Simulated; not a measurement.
**Al-slab (√3×√3) on Al2O3(0001)-slab (1×1), started at parallel, shifted by (2/3,1/3) (layers strained to one cell); relaxed from a spacing of 2.2 Å with the outer two Al layers held in plane, so this registry need not be a minimum against sliding, and another start can end elsewhere**

These are PBE+D3(BJ) (plane waves to 420 eV, PAW) values and carry that method's errors. No spin–orbit coupling. Its k-point mesh 8×8×1, Fermi–Dirac width 0.05 eV. A dipole correction is on.

gap between facing atomic planes: 2.18 Å
step of the vacuum level across the stack (top less bottom): -0.06 eV
in-plane strain of Al-slab against the same thin slab relaxed alone: +2.0 %
interaction energy of the frozen layers: -85.4 meV/Å²
interaction energy without the D3 term at this geometry: -42.0 meV/Å²
work functions of the lower and upper faces: 4.05 and 3.99 eV
estimate of the barrier from a rigid shift of the sheet's edges: withheld, since binding this strong or this close can mix the sheet's bands with the metal's
work function of the free Al-slab face: 4.05 eV
electron barrier by the Schottky–Mott rule, from the layers frozen as in the stack: 2.06 eV

```xyz
32
Lattice="4.8710 0.0000 0.0000 -2.4355 4.2184 0.0000 0.0000 0.0000 35.4190" Properties=species:S:1:pos:R:3 pbc="T T T"
Al     0.0000     0.0000    11.2122
Al     2.4355     1.4061    10.0375
Al     0.0000     2.8123    10.9222
Al     2.4355     1.4061    13.0993
O      3.3294    -0.0546    10.0836
O      0.7235     1.3624    10.0836
O      1.5138     2.7979    12.2194
O     -0.7444     4.1305    12.2194
O     -0.7693     1.5085    12.2194
O     -1.6174     2.9107    10.0836
Al     2.4355     1.4061    15.6772
Al     0.0000     2.8123    13.5438
Al     0.0000     0.0000    15.3757
Al     0.0000     2.8123    16.9314
O      0.9278     1.4089    14.4095
O      3.1917     2.7106    14.4095
O      1.5433     0.0578    16.5496
O     -0.8217     1.3077    16.5496
O      1.7139     2.8530    16.5496
O      3.1870     0.0990    14.4095
Al    -0.8307     4.2438    19.1081
Al     1.6551     2.8160    19.1081
Al    -0.8243     1.3771    19.1081
Al     2.4355     1.4061    21.4637
Al     2.4355     4.2184    21.4639
Al     0.0000     2.8123    21.4302
Al     0.8118     4.2184    23.7596
Al    -1.6237     2.8123    23.7596
Al     0.8118     1.4061    23.7596
Al    -0.8118     4.2184    26.0919
Al     1.6237     2.8123    26.0919
Al    -0.8118     1.4061    26.0919
```
